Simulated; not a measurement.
**Element substitutions in LiTaO3**

Start from LiTaO3 (space group R3c, No. 161; a = 5.191 Å, c = 13.914 Å (hexagonal axes)).

Each row replaces one element on all its sites; cell and atoms are relaxed.

Calculations: PBE, PAW, 420 eV (scalar-relativistic without spin-orbit coupling), earlier PAW set.

```
change   volume per atom     space group
-------  ---------------  --------------
base            10.82 Å³   R3c (No. 161)
Li → Ho         12.72 Å³  R-3c (No. 167)
O → S           19.35 Å³   R3c (No. 161)
Li → Be         10.27 Å³  R-3c (No. 167)
```

Other magnetic orders, which the real material may have, were not ruled out. The 4f electrons are in the valence with no U and their state was not checked, so volumes and moments can be off. Stability against distortions was not tested. As relaxed here, HoTaO3, LiTaS3 and TaBeO3 are hypothetical phases, not in the database extracts checked. No Hubbard U is applied, and correlation can decide whether such a compound is a metal.
